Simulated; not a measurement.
Consider a 10-atom supercell of LiTaO3 (space group R3c, No. 161; a = 5.191 Å, c = 13.914 Å (hexagonal axes)) at its relaxed geometry.

Method: DFT with PBE, PAW potentials and a 420 eV plane-wave cutoff, no spin-orbit coupling, earlier PAW set.

Base values:

| Item | Value |
|---|---|
| Distance from the defect site to its nearest host atom (one Ta) | 1.92 Å |

Perturbation: a neutral O vacancy, atoms relaxed at fixed cell, starting from a slightly rattled geometry.

**Question.** Estimate the effect on the largest displacement of a host atom from its site in the perfect cell.

**Answer.** The largest displacement of a host atom from its site in the perfect cell amounts to 0.14 Å.

**Question.** What happens to the distance from the defect site to its nearest host atom, a Ta?

**Answer.** The distance from the defect site to this Ta atom grows by 0.10 Å to 2.02 Å.

In so small a cell the defect repeats every few ångströms: this is an ordered compound, not a dilute defect. Seeded moments were not kept for O vacancy. The defect cell is spin-polarised and ends with 0.0 μB.
